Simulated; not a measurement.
## How far PBE and r2SCAN part for PbS, Pd on a Pb site

The parent structure is a 16-atom supercell of PbS in the rock salt structure (space group Fm-3m, No. 225; a = 6.0089 Å) at its relaxed geometry.

(Cell as relaxed with PBE.)

Levels (PAW): PBE (420 eV, spin-orbit coupling left out); r2SCAN (500 eV, no spin-orbit coupling).

Each level relaxes its own structure.

The change: one Pb atom is replaced by Pd, atoms relaxed at fixed cell, starting from a slightly rattled geometry.

```csv
quantity,PBE,r2SCAN
pressure,-0.4 GPa,(withheld)
largest displacement of a host atom from its site in the perfect cell,0.21 Å,(withheld)
shift of the substituted atom off its lattice site,1.19 Å,(withheld)
```

Problem. What does r2SCAN give?

Solution. 
- pressure, r2SCAN: -1.1 GPa
- largest displacement of a host atom from its site in the perfect cell, r2SCAN: 0.31 Å
- shift of the substituted atom off its lattice site, r2SCAN: 0.49 Å

PBE's pressure lies 0.78 GPa above r2SCAN's; PBE's largest displacement of a host atom from its site in the perfect cell lies 0.10 Å below r2SCAN's; PBE's shift of the substituted atom off its lattice site lies 0.70 Å above r2SCAN's. Neither level is exact; r2SCAN is the comparison here, not a measurement.

Other magnetic orders, which the real material may have, were not ruled out. The cell is small, so the values are those of an ordered compound at a high defect concentration; dilute-limit values will differ. A case with no gap was solved on a k-mesh chosen for an insulator, which is coarse for it.
